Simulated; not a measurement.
A periodic model of amorphous Ta18O49 on bcc Ta (110): The frame is taken from a snapshot of dynamics held at 300 K (mean kinetic temperature of the stretch 318 K), run with the CHGNet potential and a short-range wall. O atoms were pushed apart under 1.9 Å during the dynamics, to hinder bonds among them. The film was packed at a set density and make-up, and crystal atoms are held in the hot stages. The stretch lasted under a few ps.

```yaml
crystal:
  lattice:
    - [9.95709, 0.00000, 0.00000]
    - [0.00000, 9.38764, 0.00000]
    - [0.00000, 0.00000, 20.00318]
  atoms:
    - { symbol: Ta, position: [0.16796, 0.99527, 0.01970] }
    - { symbol: Ta, position: [0.00675, 0.24471, 0.99734] }
    - { symbol: Ta, position: [0.14949, 0.50220, 0.01649] }
    - { symbol: Ta, position: [0.98399, 0.73411, 0.02055] }
    - { symbol: Ta, position: [0.50176, 0.98330, 0.01373] }
    - { symbol: Ta, position: [0.35206, 0.25076, 0.01484] }
    - { symbol: Ta, position: [0.50302, 0.49145, 0.02054] }
    - { symbol: Ta, position: [0.33249, 0.71768, 0.01585] }
    - { symbol: Ta, position: [0.84522, 0.99343, 0.00344] }
    - { symbol: Ta, position: [0.66819, 0.22527, 0.01530] }
    - { symbol: Ta, position: [0.80862, 0.48861, 0.01809] }
    - { symbol: Ta, position: [0.66261, 0.73543, 0.01923] }
    - { symbol: Ta, position: [0.00000, 0.00000, 0.13232] }
    - { symbol: Ta, position: [0.16667, 0.25000, 0.13232] }
    - { symbol: Ta, position: [0.00000, 0.50000, 0.13232] }
    - { symbol: Ta, position: [0.16667, 0.75000, 0.13232] }
    - { symbol: Ta, position: [0.33333, 0.00000, 0.13232] }
    - { symbol: Ta, position: [0.50000, 0.25000, 0.13232] }
    - { symbol: Ta, position: [0.33333, 0.50000, 0.13232] }
    - { symbol: Ta, position: [0.50000, 0.75000, 0.13232] }
    - { symbol: Ta, position: [0.66667, 0.00000, 0.13232] }
    - { symbol: Ta, position: [0.83334, 0.25000, 0.13232] }
    - { symbol: Ta, position: [0.66667, 0.50000, 0.13232] }
    - { symbol: Ta, position: [0.83334, 0.75000, 0.13232] }
    - { symbol: Ta, position: [0.16667, 0.00000, 0.24965] }
    - { symbol: Ta, position: [0.00000, 0.25000, 0.24965] }
    - { symbol: Ta, position: [0.16667, 0.50000, 0.24965] }
    - { symbol: Ta, position: [0.00000, 0.75000, 0.24965] }
    - { symbol: Ta, position: [0.50000, 0.00000, 0.24965] }
    - { symbol: Ta, position: [0.33333, 0.25000, 0.24965] }
    - { symbol: Ta, position: [0.50000, 0.50000, 0.24965] }
    - { symbol: Ta, position: [0.33333, 0.75000, 0.24965] }
    - { symbol: Ta, position: [0.83334, 0.00000, 0.24965] }
    - { symbol: Ta, position: [0.66667, 0.25000, 0.24965] }
    - { symbol: Ta, position: [0.83334, 0.50000, 0.24965] }
    - { symbol: Ta, position: [0.66667, 0.75000, 0.24965] }
    - { symbol: Ta, position: [0.99174, 0.00937, 0.36950] }
    - { symbol: Ta, position: [0.15786, 0.25790, 0.37165] }
    - { symbol: Ta, position: [0.99208, 0.52473, 0.36926] }
    - { symbol: Ta, position: [0.17214, 0.77995, 0.37068] }
    - { symbol: Ta, position: [0.34641, 0.00909, 0.35725] }
    - { symbol: Ta, position: [0.52521, 0.25285, 0.37539] }
    - { symbol: Ta, position: [0.32203, 0.51778, 0.36978] }
    - { symbol: Ta, position: [0.50672, 0.76971, 0.38302] }
    - { symbol: Ta, position: [0.67881, 0.01647, 0.37078] }
    - { symbol: Ta, position: [0.84308, 0.27398, 0.38000] }
    - { symbol: Ta, position: [0.66515, 0.50906, 0.35800] }
    - { symbol: Ta, position: [0.82350, 0.76481, 0.36046] }
    - { symbol: Ta, position: [0.13529, 0.03118, 0.83616] }
    - { symbol: Ta, position: [0.33875, 0.29930, 0.50909] }
    - { symbol: Ta, position: [0.28857, 0.57263, 0.64161] }
    - { symbol: Ta, position: [0.78048, 0.92168, 0.81825] }
    - { symbol: Ta, position: [0.02902, 0.06185, 0.54559] }
    - { symbol: Ta, position: [0.47955, 0.14529, 0.88130] }
    - { symbol: Ta, position: [0.22420, 0.65595, 0.83870] }
    - { symbol: Ta, position: [0.81829, 0.53111, 0.47670] }
    - { symbol: Ta, position: [0.59132, 0.72543, 0.87344] }
    - { symbol: Ta, position: [0.98888, 0.35925, 0.81110] }
    - { symbol: Ta, position: [0.70455, 0.21385, 0.54954] }
    - { symbol: Ta, position: [0.95762, 0.40455, 0.63703] }
    - { symbol: Ta, position: [0.63248, 0.40511, 0.88949] }
    - { symbol: Ta, position: [0.04762, 0.72975, 0.53270] }
    - { symbol: Ta, position: [0.58477, 0.89814, 0.66359] }
    - { symbol: Ta, position: [0.35510, 0.86495, 0.75036] }
    - { symbol: Ta, position: [0.70931, 0.87150, 0.50906] }
    - { symbol: Ta, position: [0.64992, 0.54063, 0.62285] }
    - { symbol: O, position: [0.25366, 0.60330, 0.93192] }
    - { symbol: O, position: [0.19497, 0.70050, 0.59034] }
    - { symbol: O, position: [0.98876, 0.54884, 0.95535] }
    - { symbol: O, position: [0.66440, 0.74752, 0.59989] }
    - { symbol: O, position: [0.32313, 0.07498, 0.95375] }
    - { symbol: O, position: [0.32053, 0.14890, 0.43255] }
    - { symbol: O, position: [0.06234, 0.53652, 0.81350] }
    - { symbol: O, position: [0.17726, 0.96047, 0.74157] }
    - { symbol: O, position: [0.07112, 0.06584, 0.93390] }
    - { symbol: O, position: [0.84926, 0.73987, 0.49542] }
    - { symbol: O, position: [0.99341, 0.51607, 0.54515] }
    - { symbol: O, position: [0.01457, 0.14997, 0.45106] }
    - { symbol: O, position: [0.51457, 0.23800, 0.54795] }
    - { symbol: O, position: [0.48735, 0.00889, 0.72908] }
    - { symbol: O, position: [0.60957, 0.95613, 0.86332] }
    - { symbol: O, position: [0.63769, 0.51041, 0.53052] }
    - { symbol: O, position: [0.42075, 0.75132, 0.82411] }
    - { symbol: O, position: [0.82401, 0.39588, 0.85403] }
    - { symbol: O, position: [0.25441, 0.66033, 0.73771] }
    - { symbol: O, position: [0.64130, 0.01962, 0.59238] }
    - { symbol: O, position: [0.19485, 0.17478, 0.55362] }
    - { symbol: O, position: [0.80522, 0.30554, 0.48075] }
    - { symbol: O, position: [0.03927, 0.89890, 0.60299] }
    - { symbol: O, position: [0.92638, 0.31714, 0.72781] }
    - { symbol: O, position: [0.56378, 0.53271, 0.83004] }
    - { symbol: O, position: [0.83055, 0.16021, 0.94753] }
    - { symbol: O, position: [0.17237, 0.33704, 0.95366] }
    - { symbol: O, position: [0.60247, 0.22620, 0.82563] }
    - { symbol: O, position: [0.14601, 0.43117, 0.65913] }
    - { symbol: O, position: [0.74246, 0.88746, 0.72400] }
    - { symbol: O, position: [0.83204, 0.56336, 0.66170] }
    - { symbol: O, position: [0.34999, 0.03576, 0.83677] }
    - { symbol: O, position: [0.13927, 0.82109, 0.86454] }
    - { symbol: O, position: [0.42375, 0.78496, 0.65505] }
    - { symbol: O, position: [0.33516, 0.67914, 0.43152] }
    - { symbol: O, position: [0.93285, 0.23430, 0.59059] }
    - { symbol: O, position: [0.21481, 0.40758, 0.44345] }
    - { symbol: O, position: [0.45107, 0.39933, 0.43806] }
    - { symbol: O, position: [0.94236, 0.03651, 0.82110] }
    - { symbol: O, position: [0.46843, 0.80633, 0.94599] }
    - { symbol: O, position: [0.72536, 0.33314, 0.63133] }
    - { symbol: O, position: [0.43796, 0.34964, 0.91900] }
    - { symbol: O, position: [0.33407, 0.46292, 0.56183] }
    - { symbol: O, position: [0.79971, 0.74075, 0.85265] }
    - { symbol: O, position: [0.53644, 0.82275, 0.48625] }
    - { symbol: O, position: [0.07874, 0.89285, 0.47458] }
    - { symbol: O, position: [0.83060, 0.04498, 0.52135] }
    - { symbol: O, position: [0.13711, 0.23058, 0.82215] }
    - { symbol: O, position: [0.47742, 0.51051, 0.66381] }
```

All values below come from PBE, scalar-relativistic without spin-orbit coupling (plane waves to 420 eV, PAW). Sampling: a 2×2×1 Γ-centred mesh; Fermi-Dirac width 0.1 eV; no spin polarisation.

Q: What static pressure (without the ions' kinetic part) does the frame have on this sampling and cutoff?

A: -1.22 GPa

Q: Which atoms bear the largest forces, and how large is the r.m.s. force component?

A: Ta64 (3.81 eV/Å along [-0.97, 0.20, -0.15]), O98 (3.18 eV/Å along [-0.64, -0.46, -0.62]), Ta11 (2.89 eV/Å along [0.85, 0.19, -0.49]), Ta9 (2.77 eV/Å along [-0.24, -0.69, 0.68]), Ta65 (2.74 eV/Å along [-0.68, 0.73, -0.06]), Ta63 (2.73 eV/Å along [0.90, 0.21, -0.38]), Ta61 (2.55 eV/Å along [0.87, -0.49, -0.08]), O91 (2.34 eV/Å along [0.01, 0.98, -0.20]). The r.m.s. component is 0.81 eV/Å.
